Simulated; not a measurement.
## WSe2, element substitutions

The reference is WSe₂ in the 2H-MoS2 type structure (space group P6_3/mmc, No. 194; a = 3.230 Å, c = 12.411 Å; layered, stacked along the Cartesian z axis).

Each row replaces one element on all its sites; cell and atoms are relaxed.

Levels (PAW, earlier PAW set): PBEsol-D3(BJ) (420 eV, no spin-orbit coupling); r2SCAN (500 eV, no spin-orbit coupling); PBEsol+SOC (420 eV, but 600 eV for Pt2W; noncollinear with spin-orbit coupling).

Band gaps by level, all at the geometries relaxed with PBEsol-D3(BJ):

```
case     PBEsol-D3(BJ)   r2SCAN  PBEsol+SOC
-------  -------------  -------  ----------
base           0.67 eV  0.83 eV     0.60 eV
Se → Pt           zero     zero        zero
Se → Br           zero     zero        zero
```

Single points use the geometry relaxed with PBEsol-D3(BJ). Differences between runs with and without spin-orbit coupling are approximate. Spin-orbit coupling, missing from the scalar runs, can matter with W. Stability against distortions was not tested. As relaxed here, Pt2W and WBr2 are hypothetical phases, not in the database extracts checked. No Hubbard U is applied, and correlation can decide whether such a compound is a metal. The runs without spin-orbit coupling are not spin-polarised. Pt2W changed shape or symmetry markedly on relaxing and may have left the parent's structure type. WBr2 has a high density of states at the Fermi level and may be magnetic at this level.
